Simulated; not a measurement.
A structure of (Si,Ge) alloy cell Ge15Si2 (type-II clathrate frame start) off equilibrium:

```xyz
34
Lattice="0.0022 7.7008 7.7022 7.7064 -0.0012 7.7057 7.7069 7.7046 -0.0017" Properties=species:S:1:pos:R:3 pbc="T T T"
Ge    -0.0377     0.0169     0.0339
Ge     3.8278     3.8257     3.8727
Ge     5.2721    10.1280    10.1436
Ge     9.1025     9.1153    14.0069
Ge    10.1059     5.2648    10.1584
Ge    13.9971    13.9896    13.9789
Ge     5.2581     5.2575     5.2793
Ge     9.1123    13.9701     9.1158
Si    10.1530    10.1500     5.3015
Si    13.9745     9.1479     9.1207
Ge     7.6566    10.6531    10.6522
Ge     8.5694     3.7894     6.8582
Si     7.8043     4.6927    10.6867
Ge     6.8622    11.6130     6.8067
Ge     7.6420     4.7393     4.7383
Ge     8.6433    11.5835     8.5565
Ge     7.8286    10.6672     4.7233
Ge     6.8030     3.7835     8.6442
Ge    10.6843     7.6355    10.6422
Ge     6.8293     8.6215     3.7405
Ge    10.6661     7.8202     4.7479
Ge     6.8329     6.7574    11.5917
Ge     4.7515     7.6400     4.7098
Ge     8.5933     8.5548    11.6144
Ge     4.7402     7.7590    10.6760
Ge     8.5896     6.8451     3.7737
Si    10.6872    10.6697     7.5687
Ge     3.7798     6.7956     8.5895
Ge     4.7547    10.6788     7.7685
Ge    11.6274     6.8615     6.8304
Ge     4.7207     4.6980     7.6489
Ge    11.6316     8.6556     8.5743
Ge    10.6706     4.7602     7.7922
Ge     3.7825     8.5809     6.8111
```

All values below come from r2SCAN (plane waves to 500 eV, PAW). Scalar-relativistic, without spin–orbit coupling. Its k-point mesh 3×3×3, Fermi–Dirac width 0.01 eV.

Problem. What forces act on the atoms (eV/Å, in the order given), and what is the pressure?

Solution. 
```json
[
 {"atom": "Ge1", "Fx": "-0.034", "Fy": "0.022", "Fz": "-0.043"},
 {"atom": "Ge2", "Fx": "-0.016", "Fy": "0.061", "Fz": "0.031"},
 {"atom": "Ge3", "Fx": "0.009", "Fy": "0.069", "Fz": "-0.033"},
 {"atom": "Ge4", "Fx": "0.017", "Fy": "-0.042", "Fz": "-0.028"},
 {"atom": "Ge5", "Fx": "0.171", "Fy": "-0.119", "Fz": "-0.015"},
 {"atom": "Ge6", "Fx": "0.040", "Fy": "-0.007", "Fz": "0.089"},
 {"atom": "Ge7", "Fx": "0.083", "Fy": "0.010", "Fz": "-0.119"},
 {"atom": "Ge8", "Fx": "0.030", "Fy": "0.086", "Fz": "-0.051"},
 {"atom": "Si9", "Fx": "0.054", "Fy": "-0.010", "Fz": "-0.237"},
 {"atom": "Si10", "Fx": "0.108", "Fy": "-0.089", "Fz": "-0.039"},
 {"atom": "Ge11", "Fx": "-0.072", "Fy": "-0.013", "Fz": "0.059"},
 {"atom": "Ge12", "Fx": "0.112", "Fy": "-0.050", "Fz": "-0.191"},
 {"atom": "Si13", "Fx": "-0.101", "Fy": "0.216", "Fz": "-0.054"},
 {"atom": "Ge14", "Fx": "-0.226", "Fy": "0.148", "Fz": "-0.022"},
 {"atom": "Ge15", "Fx": "-0.091", "Fy": "0.033", "Fz": "0.056"},
 {"atom": "Ge16", "Fx": "0.011", "Fy": "0.120", "Fz": "0.094"},
 {"atom": "Ge17", "Fx": "0.094", "Fy": "0.050", "Fz": "0.057"},
 {"atom": "Ge18", "Fx": "0.079", "Fy": "-0.234", "Fz": "0.063"},
 {"atom": "Ge19", "Fx": "-0.080", "Fy": "-0.009", "Fz": "0.077"},
 {"atom": "Ge20", "Fx": "-0.147", "Fy": "-0.073", "Fz": "-0.130"},
 {"atom": "Ge21", "Fx": "-0.043", "Fy": "0.065", "Fz": "0.058"},
 {"atom": "Ge22", "Fx": "0.006", "Fy": "-0.022", "Fz": "0.148"},
 {"atom": "Ge23", "Fx": "0.001", "Fy": "-0.087", "Fz": "0.157"},
 {"atom": "Ge24", "Fx": "0.000", "Fy": "0.124", "Fz": "0.164"},
 {"atom": "Ge25", "Fx": "0.044", "Fy": "0.029", "Fz": "-0.080"},
 {"atom": "Ge26", "Fx": "0.030", "Fy": "-0.173", "Fz": "-0.005"},
 {"atom": "Si27", "Fx": "-0.097", "Fy": "-0.030", "Fz": "0.122"},
 {"atom": "Ge28", "Fx": "-0.130", "Fy": "0.065", "Fz": "0.015"},
 {"atom": "Ge29", "Fx": "-0.033", "Fy": "-0.081", "Fz": "0.047"},
 {"atom": "Ge30", "Fx": "0.080", "Fy": "-0.206", "Fz": "-0.075"},
 {"atom": "Ge31", "Fx": "-0.005", "Fy": "0.141", "Fz": "-0.138"},
 {"atom": "Ge32", "Fx": "0.184", "Fy": "-0.037", "Fz": "0.051"},
 {"atom": "Ge33", "Fx": "-0.015", "Fy": "-0.031", "Fz": "-0.007"},
 {"atom": "Ge34", "Fx": "-0.063", "Fy": "0.075", "Fz": "-0.021"}
]
```

Pressure: -2.71 GPa.
